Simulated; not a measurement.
Start of a relaxation of Ga(As,Sb) alloy cell Ga8As5Sb3 (zinc blende start), prepared with a machine-learned potential:

```yaml
crystal:
  lattice:
    - [-0.00119, 5.92756, 5.92715]
    - [5.92753, -0.00119, 5.92714]
    - [5.92821, 5.92824, -0.00187]
  atoms:
    - { symbol: Ga, position: [0.00966, 0.00968, 0.99123] }
    - { symbol: Ga, position: [0.99346, 0.01291, 0.49546] }
    - { symbol: Ga, position: [0.98968, 0.49069, 0.00691] }
    - { symbol: Ga, position: [0.98969, 0.48967, 0.51045] }
    - { symbol: Ga, position: [0.49724, 0.99598, 0.99542] }
    - { symbol: Ga, position: [0.49505, 0.99660, 0.51438] }
    - { symbol: Ga, position: [0.50833, 0.50931, 0.98925] }
    - { symbol: Ga, position: [0.51377, 0.49353, 0.49411] }
    - { symbol: As, position: [0.12874, 0.12352, 0.12671] }
    - { symbol: As, position: [0.12565, 0.12280, 0.62454] }
    - { symbol: Sb, position: [0.12317, 0.62450, 0.12540] }
    - { symbol: Sb, position: [0.12804, 0.62684, 0.62198] }
    - { symbol: Sb, position: [0.62346, 0.12363, 0.12880] }
    - { symbol: As, position: [0.62512, 0.12437, 0.62760] }
    - { symbol: As, position: [0.62246, 0.62740, 0.12617] }
    - { symbol: As, position: [0.62182, 0.62695, 0.62229] }
```

All values below come from PBE (plane waves to 420 eV, PAW). Spin–orbit coupling is left out. Its k-point mesh 4×4×4, Fermi–Dirac width 0.01 eV.

Held fixed: nothing of the cell; free forces relaxed under 0.03 eV/Å.

What does it relax into, and how much energy is released?

The energy falls by 0.028 eV, and the end has space group C2.

```yaml
crystal:
  lattice:
    - [0.00012, 5.92544, 5.93348]
    - [5.92547, 0.00018, 5.93342]
    - [5.92526, 5.92516, 0.00039]
  atoms:
    - { symbol: Ga, position: [0.00897, 0.00933, 0.99087] }
    - { symbol: Ga, position: [0.99467, 0.01152, 0.49661] }
    - { symbol: Ga, position: [0.99029, 0.49077, 0.00905] }
    - { symbol: Ga, position: [0.99049, 0.49044, 0.50968] }
    - { symbol: Ga, position: [0.49656, 0.99647, 0.99524] }
    - { symbol: Ga, position: [0.49624, 0.99664, 0.51172] }
    - { symbol: Ga, position: [0.50896, 0.50901, 0.99059] }
    - { symbol: Ga, position: [0.51144, 0.49497, 0.49657] }
    - { symbol: As, position: [0.12501, 0.12485, 0.12517] }
    - { symbol: As, position: [0.12482, 0.12460, 0.62500] }
    - { symbol: Sb, position: [0.12454, 0.62489, 0.12516] }
    - { symbol: Sb, position: [0.12414, 0.62426, 0.62561] }
    - { symbol: Sb, position: [0.62549, 0.12557, 0.12443] }
    - { symbol: As, position: [0.62467, 0.12490, 0.62512] }
    - { symbol: As, position: [0.62445, 0.62502, 0.12513] }
    - { symbol: As, position: [0.62458, 0.62513, 0.62478] }
```
